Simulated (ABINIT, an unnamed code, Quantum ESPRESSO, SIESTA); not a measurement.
Code comparison for ZrN (Fm-3m, 2 atoms in the cell)

Self-consistent single point.

```
CELL_PARAMETERS angstrom
      0.00000     2.33992     2.33992
      2.33992     0.00000     2.33992
      2.33992     2.33992     0.00000
ATOMIC_POSITIONS crystal
  Zr 0.50000 0.50000 0.50000
  N  0.00000 0.00000 0.00000
```

Shared settings, as the unnamed code writes them: kpoints.mp_grid.grid = 5 5 5; scf.occupations.method = fermi_dirac; scf.occupations.width = 0.05 eV. Potentials and cutoffs stand in the table.

| code | model | pressure (GPa) | cutoff |
|---|---|---|---|
| ABINIT | PBE, norm-conserving pseudopotentials (PseudoDojo nc-sr-05 PBE standard) | -12.09 | 42 Ha |
| unnamed code | PBE, default PAW files | -12.62 | default |
| SIESTA | GGA PBE, numerical atomic orbitals DZP, PseudoDojo PBE standard norm-conserving potentials (rewritten from UPF to PSML) | -9.37 | grid 350 Ry |
| Quantum ESPRESSO | PBE, PseudoDojo standard norm-conserving (PBE) pseudopotentials | -12.08 | 85 Ry |

The spread over the programs that give each value: pressure within 3.25 GPa.

SIESTA uses small atom-centred bases, whose incompleteness enters pressures, forces and empty levels differently from a plane-wave cutoff. The unnamed code's pressure is given at a fixed set of plane waves, as the other plane-wave codes print theirs; with its correction for the finite basis it is -12.27 GPa (the shift of 0.34 GPa shows how far the cutoff is from converged). In the pressure, SIESTA (by 2.72) lies more than 1 GPa from the median of the plane-wave programs.

On the base mesh (8 8 8) the same programs gave: the unnamed code pressure -12.34 GPa; Quantum ESPRESSO pressure -11.81 GPa; ABINIT pressure -11.82 GPa; SIESTA pressure -9.17 GPa.

The starting cell comes from a database of computed structures (which also holds hypothetical and non-ambient phases and stackings), without a prior relaxation at this level. Its lattice was rescaled by a random factor within 2.5 % of one.

Left out of this page: GPAW, Elk and FLEUR (not drawn, or without a comparable value); CP2K (on another mesh).

Keys are those of the unnamed code.
